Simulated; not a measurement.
Start from TiC in the rock salt structure (space group Fm-3m, No. 225; a = 4.333 Å; relaxed with 0.1 eV smearing). Axes: x, y, z lie along the cube axes.

All numbers come from PBE, spin-orbit coupling left out.

For the base:

```
Quantity                        Result
-----------------------------  -------
Pressure                       0.0 GPa
Shortest interatomic distance  2.167 Å
Band gap                          zero
```

Perturbation: a pure shear with ε_xy = ε_yx = 0.0200, atoms relaxed at fixed cell.

Problem. What does the calculation give for the energy relative to the base after the change?

Solution. The energy increases by 8.6 meV/atom.

Problem. What happens to the pressure?

Solution. The pressure (mean of the normal stresses, compression positive) hardly moves (0.0 GPa against 0.1 GPa).

Problem. Estimate the effect on the shortest interatomic distance.

Solution. The shortest interatomic distance remains 2.167 Å.

Problem. Predict the new band gap.

Solution. The band gap remains zero.

The cells carry an imposed strain or load. Stability against distortions was not tested. The final runs are not spin-polarised.
